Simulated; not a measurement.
# ZnGeP2: strain along the normal

ZnGeP2 (chalcopyrite, I-42d, 19.179 Å³/atom and stress up to 0.01 GPa in the relaxed cell, c along z) under an equal strain ε in the (001) plane with the normal axis free, as in a coherent film. LDA in a plane-wave DFT program (PAW, default set), 420 eV, 9×9×9 Γ-centred mesh, Fermi-Dirac smearing 0.05 eV; ions are relaxed, or left where forces stay under 0.02 eV/Å, within the symmetry of each cell.

Here s stands for strain and y for normal strain.

```csv
strain (%),normal strain (%)
-3.00,?
-1.50,1.37
-0.75,0.69
0.00,0.00
0.75,-0.71
1.50,-1.41
```

The 5 complete rows are fitted with a straight line, y against s. Means: s 0, y -0.012. About the means, the sum of products is -5.2200 and the sum of squares of s is 5.6250; the slope is their ratio. Least squares gives y = -0.012 - 0.9280·s. Residuals (row less fit): -0.010, 0.006, 0.012, -0.002, -0.006; standard error 0.010 (degrees of freedom: 3). The slope, -0.928 ± 0.004, is the elastic response of the normal axis, −2C13/C33.

Question: What does the fit predict for y at s = -3.00, and how far is the calculated value from it?

Answer: y = -0.012 - 0.9280 × (-3.00) = 2.772%. The calculation gives 2.73%, 0.042% below the prediction (1.0 % of the range of y in the table). The row lies outside the fitted rows, so this is an extrapolation. From the scatter of the fitted rows alone, a prediction at this place has a standard error of 0.017%, so the miss is 2.5 times that.

A polynomial of degree 2 through the 8 other runs of the series gives 2.71 there. Rows are the converged runs of the series near zero and its far end, less any whose ions stayed unrelaxed beside relaxed ones; series whose fitted rows scatter by over a few per cent of the range, as at a crossing or softening among them, aren't shown in this form. Most that stay on the fit to the last digits aren't either.
